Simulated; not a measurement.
Take SrTiO3 in the cubic perovskite structure (space group Pm-3m, No. 221; a = 3.936 Å) as the base. Axes: x, y, z lie along the cube axes.

Computed with PBE, without spin-orbit coupling.

Before the change:

| Quantity | Result |
|---|---|
| Shortest interatomic distance | 1.968 Å |
| Pressure | 0.01 GPa |

Modification: uniaxial strain ε_zz = −1.20 %, all other strain components held at zero; the atoms relax in the strained cell.

Problem. Estimate the effect on the energy relative to the base, shortest interatomic distance and pressure.

Solution. The energy grows by 1.8 meV/atom; the shortest interatomic distance falls by 0.0236 Å (1.968 Å → 1.945 Å); the pressure (mean of the normal stresses, compression positive) goes up by 2.15 GPa, from 0.01 GPa to 2.16 GPa.

No phonon test of stability was made. The final runs are not spin-polarised. Many cubic perovskites are stable only at high temperature; tilts and polar distortions were not tested.
